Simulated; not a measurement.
**Generalised stacking-fault line: PbTe (rock salt), {110} plane, cut in the gap of 2.32 Å between PbTe and PbTe layers, slip along 1/2<110>**

Calculation: PBE (plane waves to 420 eV, PAW).

One fault in a tilted periodic cell of 6 layers (13.936 Å high, held); atoms relax along the normal alone, which with the held height raises the peaks somewhat. Slip vector 4.645 Å long. k-points: Γ-centred 4×6×2 mesh; occupations: Fermi-Dirac, 0.050 eV; spin polarisation not allowed. Spin-orbit coupling is left out.

```
fraction of slip  γ (mJ/m²)
----------------  ---------
0.000                     0
0.056                    36
0.111                   108
0.167                   180
0.222                   245
0.278                   299
0.333                   342
0.389                   374
0.444                   393
0.500                   399
0.556                   393
0.611                   374
0.667                   342
0.722                   299
0.778                   245
0.833                   180
0.889                   107
0.944                    36
```

```
Item                                                                                               Result
--------------------------------------------------------------------------  -----------------------------
highest fault energy on the line                                            399 mJ/m² at 0.50 of the slip
inner minima (faults that can rest on this line)                              none on the points computed
steepest rise (ideal shear stress of rigid slip, from neighbouring points)                        2.8 GPa
pressure of the held cell at the peak                                                            2.52 GPa
```
